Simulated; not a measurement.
Start of a relaxation of a bare Nb wire along [100], 9 atoms a period:

```xyz
9
Lattice="18.0000 0.0000 0.0000 0.0000 18.0000 0.0000 0.0000 0.0000 3.3100" Properties=species:S:1:pos:R:3 pbc="T T T"
Nb     5.6900     9.0000     0.0000
Nb     7.3450     7.3450     1.6550
Nb     7.3450    10.6550     1.6550
Nb     9.0000     5.6900     0.0000
Nb     9.0000     9.0000     0.0000
Nb     9.0000    12.3100     0.0000
Nb    10.6550     7.3450     1.6550
Nb    10.6550    10.6550     1.6550
Nb    12.3100     9.0000     0.0000
```

Level of theory: PBE (plane waves to 420 eV, PAW). Mesh 1×1×20. No spin polarisation, so a magnetic state wasn't tested. Periodic along z alone, with about 11 Å of vacuum beside it. An idealised model, cut from the bulk lattice. Values not marked SOC lack spin–orbit coupling. Fermi–Dirac width 0.05 eV. Atoms and the period are free.

Problem. What does it relax into, and how much energy is released?

Solution. The free energy falls by 1.467 eV a period.

```xyz
9
Lattice="18.0000 0.0000 0.0000 0.0000 18.0000 0.0000 0.0000 0.0000 3.1092" Properties=species:S:1:pos:R:3 pbc="T T T"
Nb     5.8795     9.0000     0.0000
Nb     7.3445     7.3445     1.5546
Nb     7.3445    10.6555     1.5546
Nb     9.0000     5.8795     0.0000
Nb     9.0000     9.0000     0.0000
Nb     9.0000    12.1205     0.0000
Nb    10.6555     7.3445     1.5546
Nb    10.6555    10.6555     1.5546
Nb    12.1205     9.0000     0.0000
```
